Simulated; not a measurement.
Step 1 of the relaxation of Y on the Zr site + Y on the Zr site + O vacancy in polar orthorhombic ZrO2, charge 0: positions (Å) and forces (eV/Å). The numbers are results of PBE, PAW (plane waves to 420 eV), not measurements. 2×2×2 shifted k-points, no spin polarisation. The relaxation began from host sites, with small random moves.

```
95
Lattice="10.6476 0.0000 0.0000 0.0000 10.1959 0.0000 0.0000 0.0000 10.2564" Properties=species:S:1:pos:R:3:forces:R:3 pbc="T T T"
Y      0.1800     1.3944     1.3712    0.7835    0.8370    0.3157
Y      2.4766     1.3899     3.9368    1.2145   -0.7477   -0.9351
Zr     2.8604     3.7096     1.2946   -0.8696   -0.0632    1.1852
Zr     5.1686     3.7434     3.8889   -0.9568   -0.7379    0.0678
O      0.7667     0.3108     3.1147   -2.0492   -2.2224    0.3733
O      1.2452     2.7668     0.0670    0.2877    0.4317   -1.0526
O      1.4883     2.7591     2.6594   -1.5280    1.5548   -1.7801
O      1.9227     0.2750     0.5744   -0.4315   -0.3382   -1.0244
O      3.3807     4.7653     3.1568    0.2057    0.1106   -0.0626
O      3.8679     2.3656     0.0606    0.2306   -0.2979   -0.5396
O      4.0904     2.3545     2.5710    1.5414    0.8185   -0.3878
O      4.5970     4.7710     0.5785    0.2647    0.1306   -0.1188
Zr     0.1656     1.3566     6.4661    0.7564    0.4642   -1.1738
Zr     2.4504     1.3513     9.0567    0.8970    0.1137   -0.4466
Zr     2.8193     3.7373     6.4535    0.2888   -0.4448   -0.5985
Zr     5.1603     3.7445     9.0306   -0.3283   -0.3455   -0.4717
O      0.7478     0.3031     8.2307   -1.0451   -0.9717    1.3951
O      1.1740     2.7631     5.1474   -0.6624    0.3064    1.5530
O      1.4588     2.7228     7.7393   -0.3095   -0.1467    0.2583
O      1.9476     0.3283     5.7083   -0.9397   -1.1425    2.2026
O      3.3809     4.7615     8.2837   -0.0730    0.3480    0.2016
O      3.8681     2.3649     5.1875    1.6069    1.4004    1.4174
O      4.1134     2.3673     7.7462    0.1318    0.1195    0.3259
O      4.5984     4.7722     5.7068    0.2528    0.3302    0.1502
Zr     0.1600     6.4464     1.3238    0.9782   -1.3204    1.2487
Zr     2.4970     6.4555     3.8852    0.2133   -0.3418   -0.1072
Zr     2.8231     8.7947     1.2913    0.8612    1.1803    1.9978
Zr     5.1556     8.8373     3.8873   -1.5880    0.8526   -0.2335
O      0.7217     5.4378     3.1520   -0.2589    0.2542   -0.2351
O      1.1796     7.8354     0.1094   -0.9693    0.6674   -1.0600
O      1.4875     7.8006     2.5722   -0.6366   -0.2164    0.3919
O      1.9404     5.4365     0.5785   -0.1404    0.4293   -0.1548
O      3.3529     9.8157     3.1310    1.3385   -1.7670   -0.8395
O      3.8700     7.4633     0.0529    0.0665   -0.2790   -0.3081
O      4.1170     7.4768     2.6143    0.5253   -0.6638   -0.3025
O      4.6010     9.8634     0.5754    0.3141    0.0170   -0.2781
Zr     0.1598     6.4485     6.4504    0.4407   -0.6838   -0.6599
Zr     2.5051     6.4589     9.0245    0.2213   -0.9387   -0.1967
Zr     2.8222     8.8365     6.4649    0.1834    1.0502   -0.7915
Zr     5.1536     8.8369     9.0184   -0.3922    0.4559   -0.1449
O      0.7193     5.4374     8.2803   -0.0760    0.1877    0.0520
O      1.2017     7.8317     5.1807   -0.0806   -0.1404    0.0275
O      1.4589     7.8313     7.7436   -0.7842    0.0770    0.8179
O      1.9420     5.4345     5.7198   -0.1536    0.3074    0.1335
O      3.3789     9.8576     8.2728    0.0258    0.0696    0.2910
O      3.8614     7.4704     5.1756    0.2071   -0.0789    0.2049
O      4.1125     7.4712     7.7519    0.1172   -0.1924   -0.0128
O      4.6104     9.8679     5.7112    0.1116   -0.1877    0.0873
Zr     5.4836     1.3563     1.3211   -1.2206    0.3020    0.8578
Zr     7.8231     1.3477     3.8880   -0.5885    1.4407    0.5689
Zr     8.1571     3.7460     1.3297   -0.1893   -0.3023    0.2260
Zr    10.4738     3.7121     3.8433    0.9329    0.1588    0.5293
O      6.0372     0.3347     3.1463    0.4194    0.0531   -0.0853
O      6.5191     2.7233     0.0520    0.3018   -0.1270    0.0531
O      6.7825     2.7231     2.6283    0.0777    0.0326   -0.2817
O      7.2631     0.3233     0.5877    1.9009   -0.9109    0.1024
O      8.7109     4.7587     3.1453   -0.3979    0.6262   -0.0864
O      9.1880     2.3657    -0.0040   -0.4447   -0.2421    0.1274
O      9.4214     2.4206     2.5921   -1.1179    0.0804    0.6835
O      9.9260     4.7574     0.5847   -0.1627    0.1395   -0.1235
Zr     5.4903     1.3554     6.4494   -0.8180    0.3119   -0.2334
Zr     7.8303     1.3517     9.0180   -0.9149    1.2547   -0.8826
Zr     8.1524     3.7512     6.4577    0.1401   -0.3566   -0.4052
Zr    10.4869     3.7450     9.0132    0.5341   -0.2404    0.0843
O      6.0445     0.3227     8.2753    0.3041   -0.0529    0.2273
O      6.5292     2.7319     5.1896    0.2188    0.0154   -0.0553
O      6.7816     2.7186     7.7420    0.2541   -0.0194    0.2542
O      7.2693     0.3339     5.7055    0.2163   -0.3186    0.1115
O      8.7136     4.7615     8.2725   -0.1799    0.4536    0.2161
O      9.1928     2.3674     5.1901   -0.2202   -0.0843   -0.1649
O      9.4512     2.3673     7.7454   -0.1556   -0.0907    0.0705
O      9.9350     4.7661     5.7119   -0.2135    0.2319    0.2028
Zr     5.4868     6.4443     1.3265   -0.4359   -0.0594    0.3372
Zr     7.8267     6.4578     3.8999    0.1188   -0.5229    0.1651
Zr     8.2052     8.8593     1.3213   -4.0175   -1.8178    2.6195
Zr    10.5311     8.8734     3.9135    0.8696    0.3797    0.2255
O      6.0492     5.4215     3.1466    0.2612    0.4801   -0.1348
O      6.5218     7.8256     0.0625    0.6921    0.1787    0.1448
O      6.7860     7.8294     2.6253    0.9453    0.5483   -0.8941
O      7.2566     5.4338     0.5869    0.2556    0.1894   -0.2525
O      8.7150     9.9071     3.1897    0.5861   -1.2656   -2.0445
O      9.1877     7.4662     0.0634    0.6559    2.0225    0.3926
O      9.4492     7.4670     2.6263   -0.0477    0.8594   -0.5554
Zr     5.4956     6.4544     6.4575   -0.5825   -0.2745   -0.2750
Zr     7.8285     6.4564     9.0158   -1.0799   -0.8888   -0.4001
Zr     8.1451     8.8392     6.4495   -0.2401    0.0437   -0.6852
Zr    10.4569     8.7985     9.0536    2.1198   -0.8400   -3.9149
O      6.0380     5.4297     8.2715    0.4218    0.2219    0.1553
O      6.5310     7.8213     5.1916    0.3079   -0.0422   -0.0026
O      6.7828     7.8259     7.7565    0.3039   -0.0781    0.0567
O      7.2729     5.4281     5.7133   -0.0620    0.2014   -0.0627
O      8.7126     9.8571     8.2760    0.7389   -0.1619    1.3983
O      9.1976     7.4690     5.1856   -0.2419    0.0652    0.1112
O      9.4457     7.4788     7.7446    0.1630    0.3467    0.7681
O      9.9195     9.8649     5.7187   -0.2020   -0.1869    0.0681
```

The cell's energy here lies 3.85 eV above the relaxed end, reached after 7 steps.
